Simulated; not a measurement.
An input (DFT with PBEsol, PAW potentials and a 420 eV plane-wave cutoff, without spin-orbit coupling):

Input:
```yaml
crystal:
  lattice:
    - [3.1211057888, 0.0134217339, 0.0102636789]
    - [0.0134217339, 3.2085839132, 0.0565291851]
    - [0.0102636789, 0.0565291851, 3.1141580677]
  atoms:
    - { symbol: Ti, position: [0, 0, 0] }
    - { symbol: Al, position: [0.5, 0.5, 0.5] }
basis: { ecutwfc: 420, ecutrho_ratio: 4, xc_grid: 2, fft_grid_basis: typed }
kpoints: { mp_grid: { grid: [18, 18, 18] } }
hamiltonian:
  xc: pbesol
  dispersion: none
  pseudopotentials: { kind: paw }
scf: { occupations: { method: fermi_dirac, width: 0.1 }, convergence: { dr2_threshold: 0.0000000002 } }
relax: { f_tol: 0.005, max_steps: 50 }
output: { forces: true, stress: true }
checkpoint: { write: state.ck, write_every: 1000 }
```

Q: Which set-up lines will the program print for symmetry, k-points, plane waves at Γ and bands?

A: Space group P-1 (ITA 2) with 2 operations, k-points 2920 of 5832, 617 plane waves at Γ, 12 bands.

Q: And the final pressure?

A: 1.39 GPa (compression positive).

Relaxations keep the symmetry of their start, so a distortion to a lower symmetry or another phase is not found. No spin polarisation. The cell is CsCl-type TiAl under a general strain, held fixed while the atoms may relax; TiAl's stable phase is the tetragonal L1₀ structure, so the pressure is not that of the real alloy.
